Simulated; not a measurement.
A 16-atom cell of (Al,Ga)N started in the wurtzite structure, site fractions Al 0.250, Ga 0.750, short-range order -0.11 among the nearest mixed sites (0 is random, a negative value favours unlike neighbours), space group Pmc2_1 at the end, an ordered arrangement that its symmetry holds. The mixed sublattice has 8 sites.

The mixing enthalpy is taken against the end members in the wurtzite type, relaxed in the same cell and mesh.

Levels used, each named beside its values: PBE (plane waves to 420 eV, PAW); HSE06 (plane waves to 420 eV, PAW). Geometries and values that name no level are of the first. Spin–orbit coupling is left out; PBE gaps are too small against experiment. Its k-point mesh 3×4×4, Fermi–Dirac width 0.01 eV. HSE06 ran on meshes of its own (2×3×3); its edges and gaps are taken over the mesh and over extra points off it, mostly where PBE has its edges.

| cell | energy at zero smearing (eV) | PBE gap (eV) |
|---|---|---|
| AlN | -7394.030 | 4.035 |
| GaN | -33343.342 | 1.710 |
| AlGa3N4 | -26855.969 | 2.281 |

Task: Work out the mixing enthalpy per mixed site and the interaction parameter Ω of a regular solution, and the gap bowing b.

Result: With x = 6/8 of the second end member, ΔH = [-26855.969 − 2/8 × (-7394.030) − 6/8 × (-33343.342)] / 8 = 5.6 meV against the separate end members. Ω = ΔH / x(1 − x) = 30 meV. b = [2/8 × 4.035 + 6/8 × 1.710 − 2.281] / x(1 − x) = 0.05 eV, from this one cell.
